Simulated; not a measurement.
Results of r²SCAN (PAW) for NiAs-type NiAs.

Total energies, extrapolated to zero smearing (they compare only within this program, potentials and cutoff):

Magnetic elements are taken in their magnetic phases.

```json
[
 {"system": "NiAs-type NiAs, relaxed", "energy (eV/atom)": "-5355.2288"},
 {"system": "fcc Ni", "energy (eV/atom)": "-5845.2914"},
 {"system": "rhombohedral A7 As", "energy (eV/atom)": "-4864.5840"}
]
```

### Question
Work out the formation enthalpy per atom.

### Answer
ΔH_f ≈ ΔE = -5355.2288 − [1 × (-5845.2914) + 1 × (-4864.5840)]/2 = -0.291 eV/atom (0 K, no vibrations). The reference value is -0.373 eV/atom (measured, 298 K, copied from a table, unchecked, not corrected to a static lattice; as tabulated in Wang et al. (2021), doi:10.1038/s41598-021-94550-5), a difference of +0.082 eV/atom.

The PAW data were made under PBE.

Note: an element that serves as reference has a cell well above its measured volume.

The program is an electronic-structure code.
